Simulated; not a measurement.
The reference is GaN in the zinc blende structure (space group F-43m, No. 216).

```xyz
2
Lattice="0.0000 2.2743 2.2743 2.2743 0.0000 2.2743 2.2743 2.2743 0.0000" Properties=species:S:1:pos:R:3 pbc="T T T"
Ga     0.0000     0.0000     0.0000
N      1.1371     1.1371     1.1371
```

Cartesian axes are those of the cell as printed.

The values are results of PBE, PAW, 420 eV (scalar-relativistic without spin-orbit coupling), not measurements.

Strains are applied to the cell and any free atomic positions relax; under biaxial strain the out-of-plane vector relaxes too.

One change was made to it. Results:

The band gap rises by 0.044 eV to 1.59 eV; the valence-band top at Γ (three highest levels, from the VBM) changes from 0.00, 0.00, 0.00 eV to 0.00, 0.00, -0.15 eV; the volume per atom shrinks by 0.176 Å³ (11.76 Å³ → 11.59 Å³); the electron mass goes from 0.14 mₑ (at Γ) to 0.15 mₑ out of plane, 0.15 mₑ in plane (at Γ); the energy grows by 4.3 meV/atom.

**Question.** Name the change that was made.
A. biaxial strain −1.50 %, plane normal [001], relaxed out of plane
B. biaxial strain +3.00 %, plane normal [001], relaxed out of plane
C. biaxial strain +2.50 %, plane normal [001], relaxed out of plane
D. biaxial strain −2.50 %, plane normal [001], relaxed out of plane

**Answer.** A, biaxial strain −1.50 %, plane normal [001], relaxed out of plane. For comparison, the valence-band top at Γ in the other runs: biaxial strain +3.00 %, plane normal [001], relaxed out of plane gives 0.00, -0.25, -0.25 eV; biaxial strain −2.50 %, plane normal [001], relaxed out of plane gives 0.00, 0.00, -0.26 eV; biaxial strain +2.50 %, plane normal [001], relaxed out of plane gives 0.00, -0.21, -0.21 eV.

Masses are band curvatures over ±0.01 Å⁻¹ around the edge. No phonon test of stability was made. This is not the structure that GaN has at room temperature and ambient pressure.
